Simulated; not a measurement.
zinc blende GaAs, (110) cell, strained to GaP (held in plane at the lattice of GaP): strain -4.16 and -4.19 % in plane, +2.59 % along the normal after relaxing.

```yaml
crystal:
  lattice:
    - [3.89389, 0.00000, 0.00000]
    - [0.00000, 5.50491, 0.00000]
    - [0.00000, 0.00000, 4.16795]
  atoms:
    - { symbol: Ga, position: [0.00000, 0.99461, 0.00000] }
    - { symbol: As, position: [0.50000, 0.25539, 0.00000] }
    - { symbol: Ga, position: [0.50000, 0.49461, 0.50000] }
    - { symbol: As, position: [0.00000, 0.75539, 0.50000] }
```

Levels used, each named beside its values: PBE (plane waves to 420 eV, PAW); r2SCAN (plane waves to 500 eV, PAW); PBE with spin-orbit coupling (plane waves to 420 eV, PAW); HSE06 (plane waves to 420 eV, PAW); HSE06 with spin-orbit coupling (plane waves to 420 eV, PAW). Geometries and values that name no level are of the first. Values not marked SOC have no spin–orbit coupling; PBE gaps are too small against experiment. Its k-point mesh 8×6×8, Fermi–Dirac width 0.01 eV. HSE06 ran on meshes of its own (5×4×5, 4×3×4); its edges and gaps are taken over the mesh and over extra points off it, mostly where PBE has its edges.

All levels ran on one geometry.

```tsv
level	mesh	gap (eV)	valence edge over the mean potential (eV)	conduction edge (eV)
PBE	8×6×8	0.31	2.23	2.54
r2SCAN	8×6×8	0.76	2.00	2.76
HSE06	5×4×5	…	…	…
PBE+SOC	8×6×8	0.25	2.30	2.55
HSE06+SOC	4×3×4	…	…	…
```

Some entries are withheld; supply them.


- HSE06, gap (eV): 1.16
- HSE06, valence edge over the mean potential (eV): 1.83
- HSE06, conduction edge (eV): 2.99
- HSE06+SOC, gap (eV): 1.10
- HSE06+SOC, valence edge over the mean potential (eV): 1.90
- HSE06+SOC, conduction edge (eV): 3.00
